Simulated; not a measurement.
Electronic density of states of amorphous Si22O22C11N11H8, density 2.20 g/cm³, on a 2×2×2 Γ-centred mesh with a Gaussian width of 0.1 eV; energies count from the Fermi level, whose place inside the gap is arbitrary. Cell and mesh are small, so fine structure isn't converged. Calculation: PBE, scalar-relativistic without spin-orbit coupling (plane waves to 420 eV, PAW). Sampling: a 2×2×2 Γ-centred mesh; Fermi-Dirac width 0.02 eV; collinear spin, started from a total moment of 1 μB (at the end a net moment of 1.0 μB, with unpaired spins of both signs, a broken-symmetry state; no other order was tried). In the spin-polarised cell the level spacing at the Fermi energy can part levels of unlike spin. At PBE the levels at the empty edge of the gap are localised (band-tail or defect states), and the nearest spread-out levels lie 1.1 eV apart at the zone centre.

A CHGNet melt-quench gave the starting glass, which DFT then relaxed. O and N atoms were pushed apart under 1.9 Å during the dynamics, to hinder bonds among them. The hot cell started wider than the set density and was brought back towards it in steps. It is the lowest in DFT energy of 2 quenches. It is a model cell: composition and starting density were chosen by hand, and all elements were melted together. No dispersion term was used. Its density started from a set value of 2.20 and ended at 2.20 g/cm³. Cooling (nominally 590 K/ps over its main leg) ran many orders faster than in experiment, which tends to leave more defects and strain. A cell of this size samples the disorder only roughly. The volume was held where the preparation left it, at a PBE pressure of 1.4 GPa. Stress components on the final sampling reach 4.1 GPa.

```tsv
E - EF (eV)	states/(eV atom)
-12.00	0.01
-11.90	0.08
-11.80	0.15
-11.70	0.16
-11.60	0.14
-11.50	0.11
-11.40	0.15
-11.30	0.18
-11.20	0.14
-11.10	0.13
-11.00	0.13
-10.90	0.14
-10.80	0.16
-10.70	0.18
-10.60	0.17
-10.50	0.18
-10.40	0.15
-10.30	0.15
-10.20	0.17
-10.10	0.15
-10.00	0.13
-9.90	0.17
-9.80	0.17
-9.70	0.14
-9.60	0.14
-9.50	0.21
-9.40	0.27
-9.30	0.25
-9.20	0.24
-9.10	0.24
-9.00	0.21
-8.90	0.22
-8.80	0.21
-8.70	0.20
-8.60	0.22
-8.50	0.22
-8.40	0.25
-8.30	0.28
-8.20	0.33
-8.10	0.37
-8.00	0.37
-7.90	0.36
-7.80	0.35
-7.70	0.35
-7.60	0.37
-7.50	0.36
-7.40	0.35
-7.30	0.37
-7.20	0.33
-7.10	0.27
-7.00	0.28
-6.90	0.31
-6.80	0.36
-6.70	0.41
-6.60	0.43
-6.50	0.46
-6.40	0.45
-6.30	0.42
-6.20	0.38
-6.10	0.39
-6.00	0.44
-5.90	0.43
-5.80	0.37
-5.70	0.38
-5.60	0.40
-5.50	0.40
-5.40	0.41
-5.30	0.42
-5.20	0.49
-5.10	0.54
-5.00	0.52
-4.90	0.52
-4.80	0.54
-4.70	0.57
-4.60	0.57
-4.50	0.59
-4.40	0.60
-4.30	0.62
-4.20	0.55
-4.10	0.49
-4.00	0.48
-3.90	0.45
-3.80	0.48
-3.70	0.47
-3.60	0.48
-3.50	0.48
-3.40	0.44
-3.30	0.37
-3.20	0.32
-3.10	0.27
-3.00	0.16
-2.90	0.18
-2.80	0.29
-2.70	0.32
-2.60	0.35
-2.50	0.37
-2.40	0.32
-2.30	0.23
-2.20	0.14
-2.10	0.11
-2.00	0.08
-1.90	0.03
-1.80	0.09
-1.70	0.26
-1.60	0.30
-1.50	0.15
-1.40	0.09
-1.30	0.15
-1.20	0.18
-1.10	0.21
-1.00	0.22
-0.90	0.13
-0.80	0.13
-0.70	0.14
-0.60	0.13
-0.50	0.10
-0.40	0.04
-0.30	0.09
-0.20	0.12
-0.10	0.04
0.00	0.01
0.10	0.03
0.20	0.07
0.30	0.03
0.40	0.00
0.50	0.00
0.60	0.00
0.70	0.02
0.80	0.08
0.90	0.11
1.00	0.06
1.10	0.03
1.20	0.11
1.30	0.12
1.40	0.02
1.50	0.01
1.60	0.07
1.70	0.13
1.80	0.08
1.90	0.12
2.00	0.10
2.10	0.02
2.20	0.00
2.30	0.01
2.40	0.07
2.50	0.19
2.60	0.19
2.70	0.10
2.80	0.11
2.90	0.16
3.00	0.18
3.10	0.19
3.20	0.13
3.30	0.10
3.40	0.14
3.50	0.20
3.60	0.20
3.70	0.20
3.80	0.18
3.90	0.22
4.00	0.26
4.10	0.26
4.20	0.32
4.30	0.33
4.40	0.31
4.50	0.31
4.60	0.32
4.70	0.31
4.80	0.31
4.90	0.33
5.00	0.35
```

The level spacing at the Fermi energy on this mesh is 0.37 eV; the broadening fills part of it in the curve.
